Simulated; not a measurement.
Response to strain in AlN

Start from AlN in the zinc blende structure (space group F-43m, No. 216; a = 4.4032 Å). Axes: x, y, z lie along the cube axes.

Strains are applied to the cell and any free atomic positions relax.

Calculations: PBE (plane waves to 420 eV, PAW, scalar-relativistic without spin-orbit coupling).

Notes on the quantities. energy relative to the base: free energy F.

| variant | shortest interatomic distance | band gap | energy relative to the base | smallest direct gap |
|---|---|---|---|---|
| base | 1.907 Å | 3.31 eV | 0 meV/atom | 3.98 eV |
| tensor shear ε_xy = +1.14 % | 1.900 Å | 3.20 eV | +3.1 meV/atom | 3.87 eV |
| tensor shear ε_xy = +2.00 % | 1.895 Å | 3.10 eV | +9.5 meV/atom | 3.77 eV |
| tensor shear ε_xy = +1.71 % | 1.897 Å | 3.14 eV | +6.9 meV/atom | 3.81 eV |
| tensor shear ε_xy = +1.43 % | 1.898 Å | 3.17 eV | +4.8 meV/atom | 3.84 eV |
| tensor shear ε_xy = +0.57 % | 1.903 Å | 3.26 eV | +0.8 meV/atom | 3.93 eV |
| tensor shear ε_xy = +0.29 % | 1.905 Å | 3.29 eV | +0.2 meV/atom | 3.95 eV |
| tensor shear ε_xy = +0.86 % | 1.902 Å | 3.23 eV | +1.7 meV/atom | 3.90 eV |

Whether these cells are dynamically stable was not tested. This is not the structure that AlN has at room temperature and ambient pressure.

The program is a code for electronic structure.
